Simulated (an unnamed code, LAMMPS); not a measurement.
Crystalline C, 1000 atoms, one frame of classical dynamics at 1200 K, cell scaled from the potential's lattice parameter to the PBE one and held. Cell 17.86 × 17.86 × 17.86 Å, C1000, 1000 atoms. Prepared with LAMMPS with Erhart-Albe potential (SiC_Erhart-Albe.tersoff): 30 ps at 1200 K at fixed volume, last frame. The 60 atoms nearest one atom, with forces from PBE, support functions at accuracy medium on the grid of 420 eV (unnamed code) on the whole cell:

```tsv
x (Å)	y	z	Fx (eV/Å)	Fy	Fz
0.000	0.000	0.000	-1.67	-1.94	-2.51
0.835	-0.934	0.854	1.04	0.21	-0.79
-0.924	0.900	0.848	0.19	-1.18	-0.68
0.923	0.802	-0.975	-1.70	2.29	1.84
-0.908	-0.954	-0.935	-1.10	0.37	0.35
1.745	-0.044	1.681	1.02	-2.82	1.39
1.752	1.690	-0.061	1.72	1.47	0.44
0.056	1.773	1.686	-3.15	-2.30	1.57
-0.048	-1.850	1.670	-0.45	-0.20	1.78
1.796	-1.759	-0.008	-1.91	-2.20	-2.47
-1.836	-0.017	1.747	1.14	-0.83	-1.51
-1.770	-0.061	-1.823	-0.96	1.76	0.08
1.794	-0.044	-1.801	-1.01	-1.54	-2.39
-1.854	1.759	-0.071	1.61	-1.19	-0.85
0.053	1.784	-1.842	-2.52	-3.33	0.57
-0.043	-1.864	-1.842	1.55	0.99	0.79
-1.926	-1.846	-0.084	4.40	-1.77	-0.49
0.903	2.590	0.796	-0.33	1.54	0.85
0.953	0.769	2.597	-3.76	2.03	-0.03
-0.948	2.564	-0.999	1.81	1.91	2.63
-0.926	-0.874	2.621	-0.41	-3.78	-1.60
2.671	0.808	0.875	-0.43	1.71	-3.08
2.643	-0.872	-0.935	1.41	-2.37	0.42
-0.890	0.822	-2.711	0.71	-0.31	-1.21
0.906	-2.685	-0.961	-0.97	-1.42	0.06
0.887	-1.003	-2.695	1.23	0.71	-1.44
-2.730	-1.014	0.801	0.01	3.58	0.52
-2.704	0.893	-1.024	-0.30	-2.87	2.23
-0.944	-2.774	0.786	0.03	1.40	0.27
-0.013	3.510	-0.020	-0.41	0.11	-1.25
3.513	0.008	-0.151	1.27	-0.15	3.22
-0.064	-0.123	3.522	0.44	4.26	-2.25
0.005	-0.189	-3.590	-0.11	4.39	-1.00
-0.022	-3.607	-0.136	0.25	-0.26	1.62
-3.623	-0.081	-0.104	-0.23	0.78	-0.50
-0.957	2.582	2.557	0.82	2.18	1.85
2.608	-1.010	2.542	0.31	0.29	0.27
-2.720	0.833	2.593	-1.38	0.53	0.35
0.925	2.629	-2.666	-1.07	-0.95	-3.29
-2.718	2.631	0.766	-0.73	0.04	2.98
2.666	0.808	-2.720	-0.42	0.95	-0.30
2.675	2.695	-0.870	-1.93	-2.95	-2.38
2.628	-2.771	0.773	0.92	0.33	0.02
-2.762	-0.883	-2.647	3.41	-2.22	-3.48
0.800	-2.803	2.642	1.31	1.58	-2.27
-0.910	-2.692	-2.750	-0.70	-1.58	0.28
-2.758	-2.804	-0.988	0.35	3.69	0.39
1.760	1.648	3.457	2.60	1.32	1.29
1.814	3.488	1.703	-0.81	1.11	0.02
-1.893	3.437	-1.763	3.87	1.78	-2.25
-1.777	-1.863	3.447	-1.03	0.99	1.89
1.749	1.645	-3.592	-0.22	0.87	-0.48
3.595	1.719	1.688	-0.55	-0.53	0.67
3.543	-1.922	1.589	-0.59	2.94	3.43
1.800	3.470	-1.878	0.34	3.11	4.11
-3.620	1.703	1.675	1.29	0.41	0.29
3.499	1.813	-1.815	1.88	-1.64	-0.84
1.687	-1.891	3.526	0.69	1.13	-1.84
-1.860	1.739	3.533	-0.84	0.14	-3.47
-3.554	-1.848	1.717	-0.80	0.19	0.58
```
